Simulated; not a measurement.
Band offset of BeTe/ZnS (111) on BeTe by the potential line-up, from a (111) superlattice of 4 double layers of BeTe and 5 of ZnS (both in the zinc blende type), in-plane lattice that of BeTe; the cell holds Be4Te4Zn5S5. ZnS is strained to that lattice, in the bulk values too. The two interfaces differ (Te–Zn bonds at one, S–Be bonds at the other) and the layers can carry electric fields, so the line-up is a mean over both interfaces, not the offset at either one. Offsets are the edge of ZnS less that of BeTe.

Levels used, each named beside its values: PBE (plane waves to 420 eV, PAW); HSE06 (plane waves to 420 eV, PAW). Geometries and values that name no level are of the first. No spin–orbit coupling; with elements this heavy it can move edges by tenths of an eV. Its k-point mesh 9×9×1, Fermi–Dirac width 0.01 eV. HSE06 ran on meshes of its own (6×6×2); its edges and gaps are taken over the mesh and over extra points off it, mostly where PBE has its edges.

```tsv
quantity (eV)	BeTe	ZnS
valence edge over the bulk's mean potential (HSE06)	0.479	1.125
conduction edge over the same (HSE06)	3.180	3.870
```

In the superlattice the mean electrostatic potential energy in ZnS lies -1.737 eV against that in BeTe (PBE).

Work out the offsets and the type of alignment.

Valence: 1.125 − (0.479) + (-1.737) = -1.09 eV. Conduction: 3.870 − (3.180) + (-1.737) = -1.05 eV. By these mean offsets the alignment is type II (staggered).
